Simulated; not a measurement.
Consider TiC in the rock salt structure (space group Fm-3m, No. 225; a = 4.3278 Å).

The other end (x = 1) is TiGe in the rock salt structure (space group Fm-3m, No. 225; a hypothetical phase, not in the database extracts checked): 17.32 Å³/atom, gap zero; this end may not be an ambient phase.

All numbers come from r2SCAN (plane waves to 500 eV, PAW, spin-orbit coupling left out).

It is then changed as follows: Ge replaces 50.0 % of the C, ordered in a cell of 8 atoms (starting symmetry P4/nmm) and fully relaxed.

Starting cell:

```
CELL_PARAMETERS angstrom
      0.00000    -2.39427    -2.39427
      0.00000    -2.39427     2.39427
     -9.57709     0.00000     0.00000
ATOMIC_POSITIONS crystal
  C  0.00000 0.00000 0.00000
  Ge 0.50000 0.50000 0.75000
  Ge 0.00000 0.00000 0.50000
  C  0.50000 0.50000 0.25000
  Ti 0.00000 0.00000 0.75000
  Ti 0.50000 0.50000 0.50000
  Ti 0.00000 0.00000 0.25000
  Ti 0.50000 0.50000 0.00000
```

**Question.** What happens to the mixing energy, mean first-shell distances and deviation of the volume from the linear?

**Answer.** The mixing energy comes out as +0.22 eV/atom (to 0.01 eV only: unlike meshes or grids) (against an end that may be hypothetical); the mean first-shell distances amounts to C–Ti 2.260 Å (end compound 2.164 Å), Ge–Ti 2.597 Å (end compound 2.587 Å); the deviation of the volume from the linear (Vegard-type) interpolation amounts to -0.4 %.

These are small ordered cells, not random alloys; other orderings at the same x differ. No phonon test of stability was made. The final runs are not spin-polarised.

The program is a quantum-chemistry and plane-wave code.
